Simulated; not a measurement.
Start from an 8-atom supercell of SnTe in the rock salt structure (space group Fm-3m, No. 225; a = 6.289 Å) at its relaxed geometry.

Level of theory: PBEsol (plane waves to 420 eV, PAW, no spin-orbit coupling), earlier PAW set.

One neutral defect a cell, atoms relaxed at fixed cell.

One change was made to it. Results:

| quantity | base | after |
|---|---|---|
| largest displacement of a host atom from its site in the perfect cell | – | 1.12 Å |
| pressure | 0.0 GPa | -0.4 GPa |

**Question.** Name the change that was made.
A) C on a Te site, symmetric start
B) O on a Te site
C) Sn vacancy

**Answer.** B, O on a Te site. For comparison, the largest displacement of a host atom from its site in the perfect cell in the other runs: Sn vacancy gives 0.82 Å; C on a Te site, symmetric start gives 0.00 Å.

The host was held cubic, while real SnTe can turn rhombohedral on cooling, so part of the displacements in the shaken cells may come from the host's own soft mode. In so small a cell the defect repeats every few ångströms: this is an ordered compound, not a dilute defect. Defects with a symmetric start kept the site's symmetry and may sit on a saddle; the others started slightly shaken. Starting moments died away, wholly or in part, for O on a Te site and Sn vacancy.

The program is an electronic-structure code.
